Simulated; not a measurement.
# What x(Ga) = 0.333, 12 atoms, Cmc2_1 does to AlN

Take AlN in the wurtzite structure (space group P6_3mc, No. 186; a = 3.1067 Å, c = 4.9785 Å) as the base.

The other end (x = 1) is GaN in the wurtzite structure (space group P6_3mc, No. 186): 11.37 Å³/atom, gap 2.35 eV.

The change: Ga replaces 33.3 % of the Al, ordered in a cell of 12 atoms (starting symmetry Cmc2_1) and fully relaxed.

Method: r2SCAN (PAW; 500 eV plane waves; scalar-relativistic without spin-orbit coupling). Γ-centred 7×7×7 mesh, Fermi–Dirac width 0.05 eV, for the changed cell.

```csv
quantity,base,changed,shift
volume per atom,10.40 Å³,10.72 Å³,+0.32 Å³
density,3.27 g/cm³,4.28 g/cm³,+1.01 g/cm³
shortest interatomic distance,1.888 Å,1.884 Å,-0.004 Å
band gap,4.88 eV,4.00 eV,-0.88 eV
"gap character (in this cell's own zone, which can be folded)",direct at Γ,direct at Γ,–
"valence-band top at Γ (three highest levels, from the VBM)","0.00, -0.22, -0.22 eV","0.00, -0.09, -0.10 eV",–
mixing energy,–,+1 meV/atom,–
deviation of the volume from the linear (Vegard-type) interpolation,–,0.0 %,–
"bowing parameter b of this ordering, from Eg = [1−x] Eg[0] + x Eg[1] − b x [1−x]",–,0.2 eV,–
mean first-shell distances,–,"Al–N 1.889 Å (end compound: three bonds of 1.888 Å and one of 1.900 Å), Ga–N 1.953 Å (end compound: three bonds of 1.946 Å and one of 1.953 Å)",–
```

Final structure:

```
CELL_PARAMETERS angstrom
      4.69544    -2.70998     0.00000
      4.69544     2.70998     0.00000
      0.00000     0.00000     5.05607
ATOMIC_POSITIONS crystal
  Al 0.33354 0.00202 0.50236
  Al 0.99798 0.66646 0.50236
  Ga 0.66892 0.33108 0.50196
  Al 0.00202 0.33354 0.00236
  Al 0.66646 0.99798 0.00236
  Ga 0.33108 0.66892 0.00196
  N  0.33322 0.00859 0.12721
  N  0.99141 0.66678 0.12721
  N  0.67482 0.32518 0.11450
  N  0.00859 0.33322 0.62721
  N  0.66678 0.99141 0.62721
  N  0.32518 0.67482 0.61450
```

Cost of the whole job for the changed cell (relaxation, final SCF and bands): roughly 8 core-minutes.

These are small ordered cells, not random alloys; other orderings at the same x differ. No phonon test of stability was made. k-point labels follow each cell's own Brillouin zone.
